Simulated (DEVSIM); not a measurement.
System: Mo/Ta2O5/p-In0.53Ga0.47As capacitor, at 300 K.

| layer (left to right) | material | thickness (nm) | Na (cm⁻³) |
|---|---|---|---|
| 1 | Ta2O5 | 3.80 | - |
| 2 | In0.53Ga0.47As | 12000 | 2.3e15 |

Metal gate on the left, work function 4.6 eV. Fixed charge at the semiconductor interface 1.5e10 cm⁻² (in units of +e); no interface traps.

Constants are typed, rounded textbook-type inputs, not results; the design itself was drawn at random and stands for no fabricated device. Values at 300 K.

| parameter | Ta2O5 | In0.53Ga0.47As |
|---|---|---|
| gap (eV) | 4.4 | 0.74 |
| affinity (eV) | 3.3 | 4.51 |
| permittivity | 24 | 13.9 |
| Nc (cm⁻³) | - | 2.1e17 |
| Nv (cm⁻³) | - | 7.7e18 |

DEVSIM, 1D Poisson equation in equilibrium, Boltzmann statistics, complete ionisation; no quantum confinement or tunnelling. Metal contacts follow the ideal Schottky-Mott rule: no Fermi-level pinning, no interface dipoles.

The interface trap density was swept, all else fixed.

```json
[
 {"interface trap density (cm^-2 eV^-1)": "0", "threshold voltage (band bending 2φF) (V)": "-0.02", "minimum of the low-frequency capacitance (μF/cm²)": "0.0282"},
 {"interface trap density (cm^-2 eV^-1)": "1e10", "threshold voltage (band bending 2φF) (V)": "-0.02", "minimum of the low-frequency capacitance (μF/cm²)": "0.0298"},
 {"interface trap density (cm^-2 eV^-1)": "1e11", "threshold voltage (band bending 2φF) (V)": "-0.02", "minimum of the low-frequency capacitance (μF/cm²)": "0.0440"},
 {"interface trap density (cm^-2 eV^-1)": "3e11", "threshold voltage (band bending 2φF) (V)": "-0.02", "minimum of the low-frequency capacitance (μF/cm²)": "0.0754"},
 {"interface trap density (cm^-2 eV^-1)": "1e12", "threshold voltage (band bending 2φF) (V)": "-0.02", "minimum of the low-frequency capacitance (μF/cm²)": "0.182"},
 {"interface trap density (cm^-2 eV^-1)": "2e12", "threshold voltage (band bending 2φF) (V)": "-0.01", "minimum of the low-frequency capacitance (μF/cm²)": "0.328"}
]
```

From the first row to the last the threshold voltage (band bending 2φF) goes from -0.02 to -0.01. From the first row to the last the minimum of the low-frequency capacitance goes from 0.0282 to 0.328.
